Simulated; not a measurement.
A structure of Ge 3C slid on a glide plane off equilibrium:

```
CELL_PARAMETERS angstrom
      4.07294     0.00000     0.00000
     -2.03647     3.52727     0.00000
      0.81459     0.00000    19.95323
ATOMIC_POSITIONS crystal
  Ge 0.00000 0.00000 0.00000
  Ge 0.97500 0.00000 0.12500
  Ge 0.30000 0.66667 0.16667
  Ge 0.27500 0.66667 0.29167
  Ge 0.60000 0.33333 0.33333
  Ge 0.57500 0.33333 0.45833
  Ge 0.90000 0.00000 0.50000
  Ge 0.87500 0.00000 0.62500
  Ge 0.20000 0.66667 0.66667
  Ge 0.17500 0.66667 0.79167
  Ge 0.50000 0.33333 0.83333
  Ge 0.47500 0.33333 0.95833
```

All values below come from PBE (plane waves to 420 eV, PAW). No spin–orbit coupling. Its k-point mesh 12×12×2, Fermi–Dirac width 0.01 eV.

What forces act on the atoms (eV/Å, in the order given)?


```json
[
 {"atom": "Ge1", "Fx": "-8.685", "Fy": "-7.786", "Fz": "5.483"},
 {"atom": "Ge2", "Fx": "-0.105", "Fy": "-0.031", "Fz": "-0.050"},
 {"atom": "Ge3", "Fx": "0.050", "Fy": "-0.012", "Fz": "-0.008"},
 {"atom": "Ge4", "Fx": "-0.016", "Fy": "-0.005", "Fz": "0.006"},
 {"atom": "Ge5", "Fx": "0.017", "Fy": "0.003", "Fz": "-0.007"},
 {"atom": "Ge6", "Fx": "-0.011", "Fy": "-0.003", "Fz": "0.010"},
 {"atom": "Ge7", "Fx": "0.011", "Fy": "0.003", "Fz": "-0.010"},
 {"atom": "Ge8", "Fx": "-0.017", "Fy": "-0.003", "Fz": "0.007"},
 {"atom": "Ge9", "Fx": "0.016", "Fy": "0.005", "Fz": "-0.006"},
 {"atom": "Ge10", "Fx": "-0.050", "Fy": "0.012", "Fz": "0.008"},
 {"atom": "Ge11", "Fx": "0.105", "Fy": "0.031", "Fz": "0.050"},
 {"atom": "Ge12", "Fx": "8.685", "Fy": "7.786", "Fz": "-5.483"}
]
```
